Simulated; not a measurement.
Consider InN in the wurtzite structure (space group P6_3mc, No. 186; a = 3.5805 Å, c = 5.7878 Å).

The change: cell and atoms relaxed at a pressure of 15 GPa.

Levels (PAW): PBE (420 eV, no spin-orbit coupling); r2SCAN (500 eV, no spin-orbit coupling); HSE06 (420 eV, spin-orbit coupling left out); PBE+SOC (420 eV, with spin-orbit coupling).

One geometry, relaxed with PBE, under each level:

| level | band gap | pressure |
|---|---|---|
| PBE | zero | 15.0 GPa |
| r2SCAN | (withheld) | (withheld) |
| HSE06 | 0.94 eV | – |
| PBE+SOC | zero | 14.9 GPa |

**Question.** Give the withheld r2SCAN results.

**Answer.** 
- r2SCAN, band gap: 0.27 eV
- r2SCAN, pressure: 11.2 GPa

Single points use the geometry relaxed with PBE. Their cutoffs differ, which shifts pressures a little. The hybrid gap comes from the SCF mesh plus the semilocal run's edge points and a few special points and is an upper bound. Differences between runs with and without spin-orbit coupling are approximate. Load acts through the strain it causes; cell and atoms are relaxed under it. Stability against distortions was not tested. Tetrahedral semiconductors of this kind turn to denser phases somewhere between about 1 and 50 GPa; those were not computed, so compressed cells here can lie past the real transition. The runs without spin-orbit coupling are not spin-polarised. Gaps under 0.05 eV, about the width of the smearing, are given as zero. The zero or small gap of InN can change with the level of theory.
